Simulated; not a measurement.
The reference is Li$_{2}$S in the anti-fluorite structure (space group Fm-3m, No. 225; a = 5.706 Å). Axes: x, y, z lie along the cube axes.

All numbers come from PBE, PAW, 420 eV (no spin-orbit coupling).

Base values:

Valence-band top at Γ: 0.00, 0.00, 0.00 eV

Perturbation: a pure shear with ε_xy = ε_yx = 0.0200; the atoms relax in the strained cell.

Problem. Predict the new stress.

Solution. The stress (xx, yy, zz, yz, xz, xy; compression positive) amounts to (0.06, 0.06, 0.05, 0.00, 0.00, -1.34) GPa.

Problem. Estimate the effect on the valence-band top at Γ.

Solution. The valence-band top at Γ (three highest levels, from the VBM) changes from 0.00, 0.00, 0.00 eV to 0.00, -0.08, -0.14 eV.

The levels and masses belong to the bands next to the band gap. Whether these cells are dynamically stable was not tested.
